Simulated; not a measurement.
## CsPbCl3: response to strain

The parent structure is CsPbCl3 in the cubic perovskite structure (space group Pm-3m, No. 221).

```
CELL_PARAMETERS angstrom
      5.61875     0.00000     0.00000
      0.00000     5.61875     0.00000
      0.00000     0.00000     5.61875
ATOMIC_POSITIONS crystal
  Cs 0.00000 0.00000 0.00000
  Pb 0.50000 0.50000 0.50000
  Cl 0.50000 0.00000 0.50000
  Cl 0.00000 0.50000 0.50000
  Cl 0.50000 0.50000 0.00000
```

Cartesian axes are those of the cell as printed.

Strains are applied to the cell and any free atomic positions relax; under biaxial strain the out-of-plane vector relaxes too.

Calculations: DFT with PBEsol, PAW potentials and a 420 eV plane-wave cutoff, without spin-orbit coupling.

Notes on the quantities. energy relative to the base: free energy F.

```csv
variant,out-of-plane strain,energy relative to the base,band gap
base,–,0 meV/atom,1.83 eV
"biaxial strain −3.00 %, plane normal [001], relaxed out of plane",+0.87 %,+15 meV/atom,1.36 eV
"biaxial strain −2.40 %, plane normal [001], relaxed out of plane",+0.69 %,+9.1 meV/atom,1.46 eV
"biaxial strain −1.80 %, plane normal [001], relaxed out of plane",+0.51 %,+5.0 meV/atom,1.56 eV
"biaxial strain −1.20 %, plane normal [001], relaxed out of plane",+0.34 %,+2.2 meV/atom,1.66 eV
"biaxial strain −0.60 %, plane normal [001], relaxed out of plane",+0.17 %,+0.5 meV/atom,1.75 eV
```

With Pb present, leaving out spin-orbit coupling can change the band edges. Whether these cells are dynamically stable was not tested. Many cubic perovskites are stable only at high temperature; tilts and polar distortions were not tested. This is not the structure that CsPbCl3 has at room temperature and ambient pressure.
